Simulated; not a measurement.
Start of a relaxation of fcc Cu (0 0 1) on germanium (0 0 1) (film strained to the substrate, faces as cut), prepared with a machine-learned potential:

```xyz
54
Lattice="5.7600 0.0000 0.0185 0.0000 5.7600 -0.0126 1.5380 -0.0671 28.2949" Properties=species:S:1:pos:R:3 pbc="T T T"
Ge     5.8585    -0.0759     2.4387
Ge     2.9902     2.8534     2.0260
Ge     1.2552     1.3619     0.7987
Ge     4.9258     4.1028     0.7830
Ge     2.9459    -0.0241     5.1505
Ge     5.8142     2.8314     5.0613
Ge     4.2952     1.4352     3.6431
Ge     1.6428     4.2104     3.6696
Ge     5.7879    -0.0355     8.0198
Ge     2.9072     2.8476     7.9655
Ge     1.4451     1.4080     6.5419
Ge     4.3941     4.2684     6.5381
Ge     2.9495    -0.0740    10.8693
Ge     5.7381     2.8901    10.8877
Ge     4.3369     1.4219     9.4347
Ge     1.4695     4.2783     9.4249
Ge     5.8145     0.0510    13.7731
Ge     2.7982     2.8221    13.7319
Ge     1.4491     1.3959    12.2100
Ge     4.3330     4.3018    12.4092
Ge     3.2117    -0.2997    16.4968
Ge     5.1874     3.5281    16.6285
Ge     4.3431     1.5233    15.1775
Ge     1.4078     4.2786    15.2341
Cu     6.3796     0.2564    20.1395
Cu     4.0640     1.4315    20.1350
Cu     5.2247     3.7288    20.1342
Cu     2.9026     4.8724    20.1229
Cu     1.7514     2.5964    20.1161
Cu     1.2254     4.2973    18.1970
Cu     4.6950     5.4520    18.3826
Cu     5.8036     1.9663    18.3617
Cu     3.4494     3.1576    18.3364
Cu     2.3079     0.8815    18.3676
Cu     6.3629     0.2850    23.7178
Cu     4.0517     1.4405    23.7323
Cu     5.2060     3.7342    23.7307
Cu     2.8970     4.8952    23.6968
Cu     1.7519     2.5849    23.6978
Cu     6.9350     4.3060    21.9409
Cu     4.6331     5.4619    21.9214
Cu     5.7837     2.0025    21.9283
Cu     3.4899     3.1574    21.9205
Cu     2.3338     0.8555    21.9082
Cu     6.3735     0.2568    27.4117
Cu     4.1635     1.4163    27.1986
Cu     5.0699     3.7729    27.2183
Cu     2.8818     4.9712    27.3835
Cu     1.7321     2.6162    27.3472
Cu     6.9403     4.3402    25.5370
Cu     4.6284     5.4720    25.4695
Cu     5.8261     2.0244    25.5137
Cu     3.4222     3.1724    25.5021
Cu     2.3073     0.8549    25.5288
```

Method: PBE (plane waves to 420 eV, PAW). Spin–orbit coupling is left out; the runs are not spin-polarised. Its k-point mesh 5×5×1, Fermi–Dirac width 0.05 eV.

Held fixed: cell quantities a, b, gamma; free forces relaxed under 0.04 eV/Å.

**Question.** What does it relax into, and how much energy is released?

**Answer.** The energy falls by 0.435 eV, and the end has space group P1.

```xyz
54
Lattice="5.7586 -0.0012 0.1279 -0.0019 5.7583 0.1390 2.0738 0.6781 28.6339" Properties=species:S:1:pos:R:3 pbc="T T T"
Ge     6.2017     0.6142     2.3637
Ge     3.3175     3.4525     2.4566
Ge     1.4888     2.5793     0.9262
Ge     5.2126     4.4455     1.1270
Ge     3.2717     0.5172     5.3340
Ge     6.1447     3.4261     5.2869
Ge     4.6912     1.9216     3.8791
Ge     1.9089     4.9746     3.8648
Ge     6.0946     0.4753     8.1844
Ge     3.1947     3.3272     8.2017
Ge     1.7703     1.9722     6.6691
Ge     4.7024     4.7796     6.8381
Ge     3.1729     0.3628    11.0309
Ge     5.9944     3.3061    11.1217
Ge     4.6066     1.8520     9.6365
Ge     1.7454     4.7647     9.6372
Ge     6.0175     0.3984    13.9406
Ge     3.0236     3.1244    13.9757
Ge     1.6690     1.8189    12.3640
Ge     4.5553     4.6580    12.6749
Ge     3.4777    -0.2305    16.7850
Ge     5.4891     3.6090    16.8172
Ge     4.5002     1.7095    15.4371
Ge     1.6279     4.6477    15.4032
Cu     6.7614     0.7435    20.5223
Cu     4.4534     1.9080    20.5102
Cu     5.6395     4.2219    20.5890
Cu     3.2957     5.3502    20.5583
Cu     2.1833     3.0509    20.4547
Cu     1.6052     4.8196    18.6090
Cu     5.0991     6.0038    18.8384
Cu     6.2611     2.5012    18.8148
Cu     3.9236     3.6699    18.7383
Cu     2.7674     1.3447    18.6398
Cu     6.6699     0.6663    24.1200
Cu     4.3849     1.8295    24.0907
Cu     5.5251     4.1353    24.1748
Cu     3.2158     5.2786    24.1629
Cu     2.0869     2.9711    24.0709
Cu     7.3043     4.7334    22.4346
Cu     4.9828     5.8996    22.4118
Cu     6.1593     2.4460    22.3488
Cu     3.8535     3.5942    22.3194
Cu     2.6863     1.2828    22.2533
Cu     6.5714     0.6065    27.6641
Cu     4.3035     1.7628    27.6903
Cu     5.4566     4.0500    27.8892
Cu     3.1537     5.2008    27.7409
Cu     1.9646     2.8757    27.6390
Cu     7.1875     4.6507    26.0193
Cu     4.8880     5.8177    26.0261
Cu     6.0692     2.3660    25.9504
Cu     3.7770     3.5219    25.9217
Cu     2.6143     1.2056    25.8340
```
